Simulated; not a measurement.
Start from Te (space group P3_121, No. 152; a = 4.624 Å, c = 5.904 Å; made of chains).

The other end (x = 1) is Se (space group P3_121, No. 152; made of chains): 29.24 Å³/atom, gap 1.33 eV.

The values are results of r2SCAN (PAW, spin-orbit coupling left out), earlier PAW set, not measurements.

Se replaces a fraction x of Te; each row is one arrangement (x, atoms in the cell, starting space group or random), fully relaxed.

One change was made to it. Results:

The gap character (in this cell's own zone, which can be folded) comes out as indirect, with the two band edges of the changed crystal at k = (0.429, -1/2, 1/4) and k = (0.286, -1/2, 0) in the run's primitive reciprocal basis; the band gap increases by 0.14 eV, from 0.54 eV to 0.68 eV.

Question: Which change produced these results?
A. x(Se) = 0.667, 6 atoms, P1
B. x(Se) = 0.5, 6 atoms, C2
C. x(Se) = 0.5, 6 atoms, P3_221
D. x(Se) = 0.167, 6 atoms, P1

Answer: D, x(Se) = 0.167, 6 atoms, P1. For comparison, the band gap in the other runs: x(Se) = 0.5, 6 atoms, P3_221 gives 0.90 eV; x(Se) = 0.5, 6 atoms, C2 gives 0.90 eV; x(Se) = 0.667, 6 atoms, P1 gives 0.98 eV.

These are small ordered cells, not random alloys; other orderings at the same x differ. Spin-orbit coupling, missing from the scalar runs, can matter with Te. No phonon test of stability was made. No dispersion term is included, though the crystal is made of layers, chains or molecules, so its spacings can come out too wide. k-point labels follow each cell's own Brillouin zone. Band edges are sought only on the k-mesh (Γ-centred, 8×8×6 for Te and 7×6×4 for x = 0.167). These meshes miss the zone corner H, near which the band edges of Te lie, so gaps can come out too wide and small gap differences between cells are uncertain.
